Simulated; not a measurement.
The reference is CsPbCl$_{3}$ in the cubic perovskite structure (space group Pm-3m, No. 221).

```
CsPbCl3
1.0
    5.73565     0.00000     0.00000
    0.00000     5.73565     0.00000
    0.00000     0.00000     5.73565
Cs Pb Cl
1 1 3
Direct
  0.00000   0.00000   0.00000
  0.50000   0.50000   0.50000
  0.00000   0.50000   0.50000
  0.50000   0.50000   0.00000
  0.50000   0.00000   0.50000
```

Cartesian axes are those of the cell as printed.

Level of theory: PBE (plane waves to 420 eV, PAW, no spin-orbit coupling), earlier PAW set.

For the base:

The valley order comes out as R along ⟨111⟩ 2.22 eV; Γ 3.68 eV.

Perturbation: compressive biaxial strain of 0.53 % in the plane normal to [111], as in epitaxy on a mismatched substrate; the out-of-plane cell vector and the atoms relax.

Problem. Predict the new valley order and in-plane stress.

Solution. The valley order (the lowest conduction-band minima on the path, energy above the VBM, named in the base's zone) changes from R along ⟨111⟩ 2.22 eV; Γ 3.68 eV to R along [111] 2.19 eV; M along [110] 2.70 eV; Γ 3.66 eV; the mean in-plane stress (compression positive) comes out as +0.1 GPa.

Spin-orbit coupling, missing from the scalar runs, can matter with Pb. The levels and masses belong to the bands next to the band gap. No phonon test of stability was made. Many cubic perovskites are stable only at high temperature; tilts and polar distortions were not tested. This is not the structure that CsPbCl3 has at room temperature and ambient pressure.

The program is a quantum-chemistry and plane-wave code.
